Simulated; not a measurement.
Abridged output:

```
Relaxation: its limit of steps is 50 (relax.max_steps)
Pseudopotential: P, paw, valence charge 5
Crystal: 4 atoms, lattice volume = 68.994 Å³
Basis set: ecut = 420 eV, 1341 PW (Γ), exchange–correlation on 72×72×60 points (8 copies of the dense FFT grid, shifted against one another)
Bands: 14, of which v1, the nominal top of the filled ones, is band 10 counted from 1 (9 counted from 0)
Symmetry: 8 space group operations
k-points: 728 of 4536
Functional: x = pbe(κ = 0.804, μ = 0.2195149727645171), c = pbe(β = 0.06672455060314922)
SCF iter   1: F=—  HF=-3024.294938 eV  |F-HF|=—  |Δ(HF+E_count)|=         —  Δρ=4.03e-2  dr2=7.11e-1  ethr=3.10e-3  ⟨swp⟩=7.5  Hψ=79096  notcnv=0
SCF iter   2: F=—  HF=-3024.201611 eV  |F-HF|=—  |Δ(HF+E_count)|=   9.33e-2  Δρ=2.43e-2  dr2=2.74e-1  ethr=3.10e-3  ⟨swp⟩=1.1  Hψ=16098  notcnv=0
SCF 1 converged in 8 iterations: F = -3024.149274 eV  dr2 = 1.71e-10
relax step   1: F+E_penalty+E_count = -3024.14927424 eV  Δ(F+E_penalty+E_count) = +0.000e0 eV  max|allowed force component| = 2.790e-1 eV/Å  Δτ_max = 0.0000 Å  (8 SCF iters, accepted)
Crystal: 4 atoms, lattice volume = 68.994 Å³
SCF iter   1: F=—  HF=-3024.156087 eV  |F-HF|=—  |Δ(HF+E_count)|=         —  Δρ=7.97e-4  dr2=2.95e-4  ethr=1.41e-6  ⟨swp⟩=3.2  Hψ=52511  notcnv=0
SCF iter   2: F=—  HF=-3024.156034 eV  |F-HF|=—  |Δ(HF+E_count)|=   5.23e-5  Δρ=4.65e-4  dr2=1.05e-4  ethr=1.41e-6  ⟨swp⟩=1.0  Hψ=10192  notcnv=0
SCF 2 converged in 6 iterations: F = -3024.155991 eV  dr2 = 5.37e-11
relax step   2: F+E_penalty+E_count = -3024.15599060 eV  Δ(F+E_penalty+E_count) = -6.716e-3 eV  max|allowed force component| = 1.139e-1 eV/Å  Δτ_max = 0.0088 Å  (6 SCF iters, accepted)
Crystal: 4 atoms, lattice volume = 68.994 Å³
SCF iter   1: F=—  HF=-3024.157341 eV  |F-HF|=—  |Δ(HF+E_count)|=         —  Δρ=5.15e-4  dr2=1.20e-4  ethr=6.21e-6  ⟨swp⟩=3.9  Hψ=37333  notcnv=0
SCF iter   2: F=—  HF=-3024.157322 eV  |F-HF|=—  |Δ(HF+E_count)|=   1.92e-5  Δρ=3.01e-4  dr2=4.22e-5  ethr=5.98e-7  ⟨swp⟩=1.2  Hψ=16415  notcnv=0
SCF 3 converged in 6 iterations: F = -3024.157291 eV  dr2 = 2.54e-11
relax step   3: F+E_penalty+E_count = -3024.15729117 eV  Δ(F+E_penalty+E_count) = -1.301e-3 eV  max|allowed force component| = 2.679e-3 eV/Å  Δτ_max = 0.0057 Å  (6 SCF iters, accepted)
SCF converged after 6 iterations
Free energy (F): -3024.157291 eV
Internal energy: -3024.146553 eV  (E = F + TS)
E sigma→0 (E₀):  -3024.151922 eV
Entropy (-TS):   -0.010738 eV (-2.684 meV/atom)
Fermi energy:    8.800611 eV
  E_disp       = -1.629543  (pairwise vdW)
--- Forces (eV/Å), atoms counted from 1 ---
  atom   1  P      0.00000000    -0.00094034    -0.00267912
  atom   2  P     -0.00000000     0.00094034     0.00267912
  atom   3  P     -0.00000000    -0.00094034     0.00267912
  atom   4  P      0.00000000     0.00094034    -0.00267912
--- Stress (GPa, compression-positive) ---
        0.953750      -0.000000       0.000000
       -0.000000      -0.033179      -0.000000
        0.000000      -0.000000       0.805300
  P = ⅓ Tr σ = 0.5753 GPa (5.753 kbar)
--- Relaxed structure (3 steps of the walk, 3 accepted, 0 SCFs on fresh bases) ---
  atoms:
    - { symbol: P, position: [0.8929165666693567, 0.1070834333306433, 0.06822682538664171] }
    - { symbol: P, position: [0.1070834333306433, 0.8929165666693567, 0.9317731746133584] }
    - { symbol: P, position: [0.3929165666693566, 0.6070834333306434, 0.4317731746133584] }
    - { symbol: P, position: [0.6070834333306434, 0.3929165666693566, 0.5682268253866419] }
```

Question: What was computed, and what are the main results?

Answer: P, 4 atoms in the cell, with PBE-D3(BJ) (PAW, spin-orbit coupling left out), earlier PAW set. The last SCF converged to F = -3024.157291 eV, or -756.0393 eV per atom, at a pressure of 0.58 GPa. The total energy compares only with runs of the same code, potentials and settings.

The cells carry an imposed strain or load. Whether these cells are dynamically stable was not tested. The cell was made from P in the black-P type structure (space group Cmce, No. 64; layered, stacked along the Cartesian y axis) by this change: uniaxial strain ε_zz = −1.95 %.

Keys are those of the program.
